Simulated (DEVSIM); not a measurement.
System: Mo/Ta2O5/SiO2/n-Si capacitor, at 400 K.

```csv
layer (left to right),material,thickness (nm),Nd (cm⁻³)
1,Ta2O5,8.40,-
2,SiO2,0.910,-
3,Si,11000,2.6e15
```

Metal gate on the left, work function 4.6 eV. Fixed charge at the semiconductor interface -4e11 cm⁻² (in units of +e); interface traps 1.2e12 cm⁻² eV⁻¹, uniform in energy, neutral level at 0.3 of the gap above the valence band.

Constants are typed, rounded textbook-type inputs, not results; the design itself was drawn at random and stands for no fabricated device. Values at 300 K; Nc and Nv go as T^1.5, mobilities as T to minus their exponent, the gap by Varshni's rule with the affinity fixed.

| parameter | Ta2O5 | SiO2 | Si |
|---|---|---|---|
| gap (eV) | 4.4 | 9 | 1.124 |
| affinity (eV) | 3.3 | 0.9 | 4.05 |
| permittivity | 24 | 3.9 | 11.7 |
| Nc (cm⁻³) | - | - | 2.86e19 |
| Nv (cm⁻³) | - | - | 3.1e19 |
| Varshni α (eV/K) | - | - | 0.000473 |
| Varshni β (K) | - | - | 636 |

Model (solved in DEVSIM): 1D Poisson equation in equilibrium, Boltzmann statistics, complete ionisation; no quantum confinement or tunnelling. Metal contacts follow the ideal Schottky-Mott rule: no Fermi-level pinning, no interface dipoles.

Question: Tabulate band edges, carrier densities and field at -0.2 V on the gate.

Answer: Energies count from the Fermi level of the right contact; mesh points crowd at the junctions.

```csv
x (μm),Ec (eV),Ev (eV),n (cm⁻³),p (cm⁻³),field (V/cm)
0.000,1.500,-2.900,< 1e2,< 1e2,20000
0.001586,1.503,-2.897,< 1e2,< 1e2,20000
0.004610,1.509,-2.891,< 1e2,< 1e2,20000
0.007285,1.514,-2.886,< 1e2,< 1e2,20000
0.008812,3.922,-5.078,< 1e2,< 1e2,120000
0.009621,0.777,-0.319,7.1e9,4.5e15,-19000
0.01195,0.773,-0.324,8.1e9,4.0e15,-19000
0.02147,0.755,-0.342,1.4e10,2.4e15,-18000
0.04255,0.718,-0.379,4.0e10,8.1e14,-17000
0.09701,0.632,-0.464,4.8e11,6.7e13,-15000
0.2377,0.468,-0.629,5.7e13,5.7e11,-8900
0.8127,0.336,-0.760,2.6e15,1.3e10,-54
2.086,0.336,-0.761,2.6e15,1.2e10,≈ 0
5.377,0.336,-0.761,2.6e15,1.2e10,≈ 0
9.387,0.336,-0.761,2.6e15,1.2e10,≈ 0
10.38,0.336,-0.761,2.6e15,1.2e10,≈ 0
10.77,0.336,-0.761,2.6e15,1.2e10,≈ 0
10.92,0.336,-0.761,2.6e15,1.2e10,≈ 0
10.98,0.336,-0.761,2.6e15,1.2e10,≈ 0
11.00,0.336,-0.761,2.6e15,1.2e10,≈ 0
11.01,0.336,-0.761,2.6e15,1.2e10,≈ 0
11.01,0.336,-0.761,2.6e15,1.2e10,≈ 0
```
